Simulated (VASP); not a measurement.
## LiBr: band gap against strain

LiBr (rock salt, Fm-3m, 20.846 Å³/atom and stress up to 0.03 GPa in the relaxed cell, cube axes along x, y and z) under an equal strain ε along all three axes. PBE in VASP (plane waves, PAW), 600 eV, 10×10×10 Γ-centred mesh, Gaussian smearing 0.05 eV; ions are relaxed, or left where forces stay under 0.02 eV/Å, within the symmetry of each cell. Gaps are the smallest on the run's k-mesh, which can miss an edge that lies off it, without spin-orbit coupling; in all rows the valence edge lies at about 0.3 Å⁻¹ from Γ and the conduction edge at Γ.

Here s stands for strain and Eg for gap.

| strain (%) | gap (eV) |
|---|---|
| -1.50 | 5.14 |
| -1.00 | 5.07 |
| -0.50 | 5.00 |
| 0.00 | 4.94 |
| 0.50 | 4.87 |
| 1.00 | 4.81 |
| 1.50 | 4.75 |
| 3.00 | ? |

The 7 complete rows are fitted with a straight line, Eg against s. Means: s 0, Eg 4.940. About the means, the sum of products is -0.91000 and the sum of squares of s is 7.0000; the slope is their ratio. Least squares gives Eg = 4.940 - 0.1300·s. Residuals (row less fit): 0.005, 0.000, -0.005, 0.000, -0.005, 0.000, 0.005; standard error 0.004 (degrees of freedom: 5). Over these rows the gap moves by -13.0 ± 0.2 eV per unit strain, or -4.3 eV per unit of ln V.

### Question
What does the fit predict for Eg at s = 3.00, and how far is the calculated value from it?

### Answer
Eg = 4.940 - 0.1300 × 3.0 = 4.550 eV. The calculation gives 4.58 eV, 0.030 eV above the prediction (5.4 % of the range of Eg in the table). The row lies outside the fitted rows, so this is an extrapolation. The scatter of the fitted rows lies at the last printed digit.

A polynomial of degree 2 through the 12 other runs of the series gives 4.58 there, so most of the miss is curvature that the fit leaves out. Other structures, which can take over under pressure, weren't tried. Spin-orbit coupling is left out, which can shift this property for LiBr. Rows are the converged runs of the series near zero and its far end, less any whose ions stayed unrelaxed beside relaxed ones; series whose fitted rows scatter by over a few per cent of the range, as at a crossing or softening among them, aren't shown in this form. Most that stay on the fit to the last digits aren't either.
